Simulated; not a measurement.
**MgS: response to strain**

Start from MgS in the rock salt structure (space group Fm-3m, No. 225; a = 5.203 Å). Axes: x, y, z lie along the cube axes.

Strains are applied to the cell and any free atomic positions relax; under biaxial strain the out-of-plane vector relaxes too.

All numbers come from r2SCAN/PAW, no spin-orbit coupling.

Notes on the quantities. energy relative to the base: free energy F; in-plane stress: mean in-plane stress (compression positive).

| variant | energy relative to the base | in-plane stress | smallest direct gap | band gap |
|---|---|---|---|---|
| base | 0 meV/atom | – | 4.64 eV | 3.46 eV |
| biaxial strain −2.50 %, plane normal [111], relaxed out of plane | +13 meV/atom | +4.9 GPa | 4.79 eV | 3.38 eV |
| biaxial strain −2.08 %, plane normal [111], relaxed out of plane | +9.0 meV/atom | +4.0 GPa | 4.77 eV | 3.40 eV |
| biaxial strain −1.67 %, plane normal [111], relaxed out of plane | +5.7 meV/atom | +3.2 GPa | 4.75 eV | 3.42 eV |
| biaxial strain −1.25 %, plane normal [111], relaxed out of plane | … | … | … | … |
| biaxial strain −0.83 %, plane normal [111], relaxed out of plane | +1.4 meV/atom | +1.5 GPa | 4.70 eV | 3.45 eV |
| biaxial strain −0.42 %, plane normal [111], relaxed out of plane | +0.4 meV/atom | +0.8 GPa | 4.67 eV | 3.46 eV |

What belongs in the blanks?


- biaxial strain −1.25 %, plane normal [111], relaxed out of plane, energy relative to the base: +3.2 meV/atom
- biaxial strain −1.25 %, plane normal [111], relaxed out of plane, in-plane stress: +2.4 GPa
- biaxial strain −1.25 %, plane normal [111], relaxed out of plane, smallest direct gap: 4.73 eV
- biaxial strain −1.25 %, plane normal [111], relaxed out of plane, band gap: 3.43 eV

Whether these cells are dynamically stable was not tested.
